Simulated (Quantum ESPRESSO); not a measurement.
Quantum ESPRESSO run on MnO (Fm-3m, 4 atoms in the cell): self-consistent single point.

Method: vdW-DF2+U, SSSP 1.1.2 efficiency (PBE) pseudopotentials (plane waves; Quantum ESPRESSO).

```
CELL_PARAMETERS angstrom
      4.49728     2.24864     2.24864
      2.24864     4.49728     2.24864
      2.24864     2.24864     4.49728
ATOMIC_POSITIONS crystal
  Mn 0.00000 0.00000 0.00000
  Mn 0.50000 0.50000 0.50000
  O  0.25000 0.25000 0.25000
  O  0.75000 0.75000 0.75000
```
Moments meant for the start (each program seeds them in its own way; μB, in the order of the atoms Mn Mn O O): 5.0 -5.0 0.0 0.0.

Reference input (self-consistent single point, DFT, PBE+U, plane waves, SSSP 1.1.2 efficiency (PBE) pseudopotentials): ecutwfc = 55 Ry; ecutrho = 440 Ry; occupations = smearing; smearing = fermi-dirac; degauss = 0.00147 Ry; nspin = 2; potentials = {Mn1: mn_pbe_v1.5.uspp.F.UPF, Mn2: mn_pbe_v1.5.uspp.F.UPF, O: O.pbe-n-kjpaw_psl.0.1.UPF}; K_POINTS = automatic 5 5 5 1 1 1; HUBBARD = atomic; U Mn1-3d 3.9; U Mn2-3d 3.9 eV; conv_thr = 1e-11 Ry; mixing_beta = 0.3. This run's input differs from it in these lines:

```diff
@@ -20,2 +20,3 @@
  starting_magnetization(2) = -0.333
+ input_dft = 'vdw-df2'
 /
```

Output, abridged:

```
     Self-consistent Calculation

     iteration #  1     ecut=    55.00 Ry     beta= 0.30

     =================== HUBBARD OCCUPATIONS ===================
     ------------------------ ATOM    1 ------------------------
     Tr[ns(  1)] (up, down, total) =   4.96010  0.25672  5.21682
     Atomic magnetic moment for atom   1 =   4.70338
     SPIN  1
     eigenvalues:
       0.990  0.991  0.991  0.994  0.994
     SPIN  2
     eigenvalues:
       0.031  0.031  0.031  0.082  0.082
     ------------------------ ATOM    2 ------------------------
     Tr[ns(  2)] (up, down, total) =   0.25681  4.96001  5.21682
   [... lines left out ...]

     total energy              =    -508.88958863 Ry
     estimated scf accuracy    <          2.1E-09 Ry

     total magnetization       =    -0.00 Bohr mag/cell
     absolute magnetization    =     9.47 Bohr mag/cell

     iteration # 16     ecut=    55.00 Ry     beta= 0.30

     negative rho (up, down):  3.715E-04 3.715E-04

     Magnetic moment per site  (integrated on atomic sphere of radius R)
     atom   1 (R=0.168)  charge= 12.6319  magn=  4.2722
     atom   2 (R=0.168)  charge= 12.6319  magn= -4.2722
     atom   3 (R=0.168)  charge=  6.0480  magn= -0.0000
     atom   4 (R=0.168)  charge=  6.0480  magn= -0.0000
     End of self-consistent calculation

     =================== HUBBARD OCCUPATIONS ===================
     ------------------------ ATOM    1 ------------------------
     Tr[ns(  1)] (up, down, total) =   4.98934  0.47317  5.46250
     Atomic magnetic moment for atom   1 =   4.51617
     SPIN  1
     eigenvalues:
       0.997  0.997  0.999  0.999  0.999
     SPIN  2
     eigenvalues:
       0.050  0.050  0.050  0.161  0.161
     ------------------------ ATOM    2 ------------------------
     Tr[ns(  2)] (up, down, total) =   0.47317  4.98934  5.46250
     Atomic magnetic moment for atom   2 =  -4.51617
     SPIN  1
     eigenvalues:
       0.050  0.050  0.050  0.161  0.161
     SPIN  2
     eigenvalues:
       0.997  0.997  0.999  0.999  0.999

     Number of occupied Hubbard levels =   10.9250

   [... lines left out ...]
     the Fermi energy is    12.4423 ev
!    total energy              =    -508.88958863 Ry
     total magnetization       =    -0.00 Bohr mag/cell
     absolute magnetization    =     9.47 Bohr mag/cell
     Total force =     0.000000     Total SCF correction =     0.000001
   [... lines left out ...]

     negative rho (up, down):  3.715E-04 3.715E-04
          total   stress  (Ry/bohr**3)                   (kbar)     P=      111.38
   0.00075712  -0.00006315  -0.00006315          111.38       -9.29       -9.29
  -0.00006315   0.00075712  -0.00006315           -9.29      111.38       -9.29
  -0.00006315  -0.00006315   0.00075712           -9.29       -9.29      111.38

   JOB DONE.
```

The run converged in 16 iterations. Against the reference run the pressure goes from 3.94 to 11.14 GPa and the gap on the mesh goes from 1.689 to 2.015 eV.

The starting cell has typed, rounded lattice constants, without a prior relaxation at this level. Its lattice was rescaled by a random factor within 2.5 % of one. The magnetic order is the one reached from the typed start; others were not searched systematically. With U or open f shells several self-consistent states can exist. With a pressure of about 11 GPa the cell is away from its equilibrium volume at this level. The shifted mesh does not hold Γ, so a gap read on it misses any band edge there.

Cost on one core of a shared machine: roughly 5 min.
